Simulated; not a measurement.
**Computed paths: interstitial H in wurtzite GaN, charge state +1**

Defect: interstitial H in wurtzite GaN, charge state +1. Method: PBE, PAW (plane waves to 420 eV).

72-site cell at the relaxed PBE lattice, one k-point at (0.125, 0.250, 0.250), smearing 0.01 eV, spin-restricted, no finite-size correction. Static, classical nuclei. The charge state is imposed; whether it is stable for some Fermi level was not computed. Sites that were not tried may lie lower.

Barriers: single points on a 2×2×2 k-point mesh shifted by half a step along c at the bands' geometries.

```csv
Route,Start site over the lowest site run (eV),Hop (Å),Forward barrier (eV),Backward barrier (eV),Neighbours at the start,Neighbours at the saddle,Saddle order,"Forward, on the band's own sampling (eV)"
"a concerted move, in which H travels most",0.00,1.06,0.29,0.09,Ga at 1.93; N at 1.02 Å,"Ga at 1.90, Ga at 1.94; N at 1.03 Å",not checked,0.29
a direct jump of one H atom,0.19,1.22,0.85,0.85,"Ga at 2.08, Ga at 2.09, Ga at 2.11; N at 1.04 Å",Ga at 1.79; 2 N at 1.42 Å,"not checked, on a symmetry element",0.83
```

Paths come from climbing-image nudged elastic band runs. Of the routes that converged and passed our checks, the lowest saddle point lies 0.29 eV above the lowest of the sites run (a concerted move, in which H travels most); other sites, such as split forms, and other routes may lie lower. A band can be held on a symmetry element, so unchecked saddle points there may be too high. A further band (a concerted move, in which H travels most (a rearrangement that moves the defect's centre by under 1 Å), 0.94 Å) gave 0.008 eV forward on its own sampling, 0.23 eV above the lowest site run, but it is nearly flat, so it is not taken as a result.

The whole set of runs took roughly 1.7 core-hours.
